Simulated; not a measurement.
Base system: Al in the fcc (Cu type) structure (space group Fm-3m, No. 225; a = 4.041 Å; relaxed with 0.1 eV smearing). Axes: x, y, z lie along the cube axes.

Method: PBE, scalar-relativistic without spin-orbit coupling, earlier PAW set.

Modification: compressive biaxial strain of 3.06 % in the plane normal to [111], as in epitaxy on a mismatched substrate; the out-of-plane cell vector and the atoms relax.

Predict the new out-of-plane strain.

The out-of-plane strain amounts to +2.86 %.

Predict the new in-plane stress.

The mean in-plane stress (compression positive) is +4.9 GPa.

What does the calculation give for the energy relative to the base after the change?

The energy goes up by 14 meV/atom.

Whether these cells are dynamically stable was not tested.
